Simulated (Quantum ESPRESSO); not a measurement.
Output of a Quantum ESPRESSO run (abridged):

```
     Message from routine setup:
     using ibrav=0 with symmetry is DISCOURAGED, use correct ibrav instead
     G-vector sticks info
     --------------------
     sticks:   dense  smooth     PW     G-vecs:    dense   smooth      PW
     Sum        3491    1747    539               188083    66475   11727

     bravais-lattice index     =            0
     lattice parameter (alat)  =      14.9732  a.u.
     unit-cell volume          =    1944.7954 (a.u.)^3
     number of atoms/cell      =           16
     number of atomic types    =            3
     number of electrons       =       194.00
     number of Kohn-Sham states=          116
     kinetic-energy cutoff     =      40.0000  Ry
     charge density cutoff     =     320.0000  Ry
     scf convergence threshold =      1.0E-09
     mixing beta               =       0.7000
     number of iterations used =            8  plain     mixing
     Exchange-correlation= SLA  PW   PSX  PSC
                           (   1   4  10   8   0   0   0)

     crystal axes: (cart. coord. in units of alat)
               a(1) = (  -0.669077   0.669077   0.323529 )
               a(2) = (   0.669077  -0.669077   0.323529 )
               a(3) = (   0.669077   0.669077  -0.323529 )

     reciprocal axes: (cart. coord. in units 2 pi/alat)
               b(1) = (  0.000000  0.747298  1.545457 )
               b(2) = (  0.747298  0.000000  1.545457 )
               b(3) = (  0.747298  0.747298  0.000000 )

     ./nb_pbesol_v1.uspp.F.UPF
     Pseudo is Ultrasoft + core correction, Zval = 13.0
     Using radial grid of  887 points,  6 beta functions with:
     Q(r) pseudized with  6 coefficients,  rinner =    1.000   1.000   1.000
                                                       1.000   1.000

     ./si_pbesol_v1.uspp.F.UPF
     Pseudo is Ultrasoft + core correction, Zval =  4.0
     Using radial grid of  899 points,  6 beta functions with:
   [... lines left out ...]
        k(    1) = (   0.0000000   0.0000000   0.0000000), wk =   0.0312500
        k(    2) = (   0.1868244   0.1868244   0.0000000), wk =   0.1250000
        k(    3) = (  -0.3736489  -0.3736489   0.0000000), wk =   0.0625000
        k(    4) = (   0.1868244   0.0000000   0.3863642), wk =   0.2500000
        k(    5) = (   0.3736489   0.1868244   0.3863642), wk =   0.5000000
        k(    6) = (  -0.3736489   0.0000000  -0.7727285), wk =   0.1250000
        k(    7) = (  -0.1868244   0.1868244  -0.7727285), wk =   0.2500000
        k(    8) = (   0.3736489   0.3736489   0.7727285), wk =   0.0625000
        k(    9) = (   0.0000000   0.0000000   0.7727285), wk =   0.0625000
        k(   10) = (  -0.7472977  -0.1868244  -0.3863642), wk =   0.2500000
        k(   11) = (   0.0000000   0.3736489   0.0000000), wk =   0.1250000
        k(   12) = (  -0.5604733  -0.1868244   0.0000000), wk =   0.1250000
        k(   13) = (  -0.7472977  -0.7472977  -1.5454570), wk =   0.0312500

     Dense  grid:   188083 G-vectors     FFT dimensions: (  90,  90,  90)

     Smooth grid:    66475 G-vectors     FFT dimensions: (  64,  64,  64)

     Initial potential from superposition of free atoms

     starting charge     189.9737, renormalised to     194.0000
     Self-consistent Calculation

     iteration #  1     ecut=    40.00 Ry     beta= 0.70
     Davidson diagonalization with overlap

---- Real-time Memory Report at c_bands before calling an iterative solver
           698 MiB given to the printing process from OS
           382 MiB allocation reported by mallinfo(arena+hblkhd)
------------------
     ethr =  1.00E-02,  avg # of iterations =  2.2

     total energy              =   -1832.54193281 Ry
     estimated scf accuracy    <       4.45398810 Ry

     iteration #  2     ecut=    40.00 Ry     beta= 0.70
     Davidson diagonalization with overlap

---- Real-time Memory Report at c_bands before calling an iterative solver
           941 MiB given to the printing process from OS
           405 MiB allocation reported by mallinfo(arena+hblkhd)
------------------
     ethr =  2.30E-03,  avg # of iterations =  8.9

     total energy              =   -1828.57405947 Ry
     estimated scf accuracy    <      40.46374965 Ry

     iteration #  3     ecut=    40.00 Ry     beta= 0.70
   [... lines left out ...]
------------------
     ethr =  2.30E-03,  avg # of iterations =  7.8

     total energy              =   -1833.05002406 Ry
     estimated scf accuracy    <      14.65389774 Ry

   [... 10 blocks of this kind left out ...]

     iteration # 14     ecut=    40.00 Ry     beta= 0.70
     Davidson diagonalization with overlap

---- Real-time Memory Report at c_bands before calling an iterative solver
           954 MiB given to the printing process from OS
           421 MiB allocation reported by mallinfo(arena+hblkhd)
------------------
     ethr =  5.61E-11,  avg # of iterations =  2.7

     total energy              =   -1834.48163400 Ry
     estimated scf accuracy    <          1.4E-09 Ry

     iteration # 15     ecut=    40.00 Ry     beta= 0.70
     Davidson diagonalization with overlap

---- Real-time Memory Report at c_bands before calling an iterative solver
           954 MiB given to the printing process from OS
           421 MiB allocation reported by mallinfo(arena+hblkhd)
------------------
     ethr =  7.20E-13,  avg # of iterations =  6.1
     End of self-consistent calculation

          k = 0.0000 0.0000 0.0000 (  8305 PWs)   bands (ev):

   -38.2018 -38.0987 -38.0773 -38.0773 -38.0545 -38.0106 -38.0054 -38.0054
   -38.0009 -37.8631 -15.3486 -14.4391 -14.4053 -14.4053 -14.3911 -14.3816
   -14.3816 -14.2902 -14.2893 -14.2740 -14.2740 -14.2730 -14.2481 -14.2152
   -14.2152 -14.1465 -14.1400 -14.1378 -14.1378 -14.0878 -14.0692 -14.0692
   -14.0340 -14.0031 -14.0031 -13.9174 -13.8576 -13.8576 -13.8178 -13.1388
    -4.2506  -4.2506  -4.2504  -4.2504  -4.2393  -4.2381  -4.2342  -4.2326
    -4.2326  -4.2243  -4.2146  -4.2093  -4.2072  -4.2014  -4.1968  -4.1968
    -4.1945  -4.1945  -4.1841  -4.1772   6.0965   7.5637   8.3566   9.0834
     9.0834  10.4467  11.3294  11.6042  11.6042  11.9938  13.1487  13.2188
    13.2188  13.2387  13.5895  13.5912  13.6880  13.6880  13.8169  13.8169
    14.0071  14.0071  14.0923  14.5500  14.7187  14.7187  14.7238  14.9432
    15.4741  15.4748  15.8638  15.8660  15.8660  15.8850  16.0530  16.6637
    16.6637  17.3751  17.3751  17.5498  17.6050  17.9935  18.0673  18.1173
    18.1173  18.3868  18.4875  18.5447  18.5447  18.7646  18.9375  18.9375
    19.1495  19.8010  19.8279  19.8283

     occupation numbers
     1.0000   1.0000   1.0000   1.0000   1.0000   1.0000   1.0000   1.0000
     1.0000   1.0000   1.0000   1.0000   1.0000   1.0000   1.0000   1.0000
     1.0000   1.0000   1.0000   1.0000   1.0000   1.0000   1.0000   1.0000
     1.0000   1.0000   1.0000   1.0000   1.0000   1.0000   1.0000   1.0000
     1.0000   1.0000   1.0000   1.0000   1.0000   1.0000   1.0000   1.0000
     1.0000   1.0000   1.0000   1.0000   1.0000   1.0000   1.0000   1.0000
     1.0000   1.0000   1.0000   1.0000   1.0000   1.0000   1.0000   1.0000
     1.0000   1.0000   1.0000   1.0000   1.0000   1.0000   1.0000   1.0000
     1.0000   1.0000   1.0000   1.0000   1.0000   1.0000   1.0000   1.0000
     1.0000   1.0000   1.0000   1.0000   1.0000   1.0000   1.0000   1.0000
     1.0000   1.0000   1.0000   1.0000   1.0000   1.0000   1.0000   1.0000
     1.0000   1.0000   1.0000   1.0000   1.0000   1.0000   1.0000   1.0828
   [... lines left out ...]
     the Fermi energy is    16.8100 ev
!    total energy              =   -1834.48163400 Ry
   [... lines left out ...]
     atom    4 type  1   force =     0.00079659   -0.00062053   -0.00000000
     atom    5 type  1   force =     0.00062053   -0.00079659    0.00000000
     atom    6 type  1   force =    -0.00062053    0.00079659    0.00000000
     atom    7 type  1   force =    -0.00079659   -0.00062053   -0.00000000
     atom    8 type  1   force =     0.00079659    0.00062053    0.00000000
     atom    9 type  1   force =     0.00000000    0.00000000    0.00000000
     atom   10 type  1   force =     0.00000000    0.00000000    0.00000000
     atom   11 type  2   force =     0.00000000    0.00000000    0.00000000
     atom   12 type  2   force =    -0.00000000    0.00000000   -0.00000000
     atom   13 type  3   force =     0.00037427   -0.00037427    0.00000000
     atom   14 type  3   force =    -0.00037427    0.00037427    0.00000000
     atom   15 type  3   force =     0.00037427    0.00037427    0.00000000
     atom   16 type  3   force =    -0.00037427   -0.00037427    0.00000000

     Total force =     0.003046     Total SCF correction =     0.000082

          total   stress  (Ry/bohr**3)                   (kbar)     P=      -32.54
  -0.00021819  -0.00000000  -0.00000000          -32.10       -0.00       -0.00
  -0.00000000  -0.00021819  -0.00000000           -0.00      -32.10       -0.00
  -0.00000000  -0.00000000  -0.00022727           -0.00       -0.00      -33.43

   JOB DONE.
```

Problem. Write an input that gives this output. The crystal is Nb5SiSn2 (space group I4/mcm). The atomic positions and the smearing stand in lines left out, so choose plausible ones.

Solution. Other spellings and defaults could give the same log, and the atomic positions and the smearing can't be read from the lines shown. The input that was run (DFT, PBEsol, plane waves, GBRV 1.5 ultrasoft (PBESOL) pseudopotentials):

```fortran
&CONTROL
    calculation = 'scf'
    prefix = 'nb5sisn2'
    outdir = './tmp'
    pseudo_dir = './'
    verbosity = 'high'
    tprnfor = .true.
    tstress = .true.
/
&SYSTEM
    ibrav = 0
    celldm(1) = 14.973249127
    nat = 16
    ntyp = 3
    ecutwfc = 40
    ecutrho = 320
    occupations = 'smearing'
    smearing = 'marzari-vanderbilt'
    degauss = 0.0073499
/
&ELECTRONS
    conv_thr = 1.0d-9
/
ATOMIC_SPECIES
Nb    92.9064  nb_pbesol_v1.uspp.F.UPF
Si    28.0850  si_pbesol_v1.uspp.F.UPF
Sn   118.7100  sn_pbesol_v1.4.uspp.F.UPF
CELL_PARAMETERS {alat}
  -0.669077367     0.669077367     0.323528906
   0.669077367    -0.669077367     0.323528906
   0.669077367     0.669077367    -0.323528906
ATOMIC_POSITIONS {crystal}
Nb    0.569690000    0.710640000    0.280330000
Nb    0.430310000    0.289360000    0.719670000
Nb    0.710640000    0.430310000    0.140950000
Nb    0.289360000    0.569690000    0.859050000
Nb    0.930310000    0.210640000    0.140950000
Nb    0.069690000    0.789360000    0.859050000
Nb    0.789360000    0.930310000    0.719670000
Nb    0.210640000    0.069690000    0.280330000
Nb    0.750000000    0.250000000    0.500000000
Nb    0.250000000    0.750000000    0.500000000
Si    0.750000000    0.750000000    0.000000000
Si    0.250000000    0.250000000    0.000000000
Sn    0.831150000    0.668850000    0.500000000
Sn    0.168850000    0.331150000    0.500000000
Sn    0.668850000    0.168850000    0.837700000
Sn    0.331150000    0.831150000    0.162300000
K_POINTS {automatic}
4 4 4  0 0 0
```

The starting cell comes from a database of computed structures (which also holds hypothetical and non-ambient phases and stackings), without a prior relaxation at this level. Its lattice was rescaled by a random factor within 2.5 % of one. Spin polarisation is off. With a pressure of about -3 GPa the cell is away from its equilibrium volume at this level.
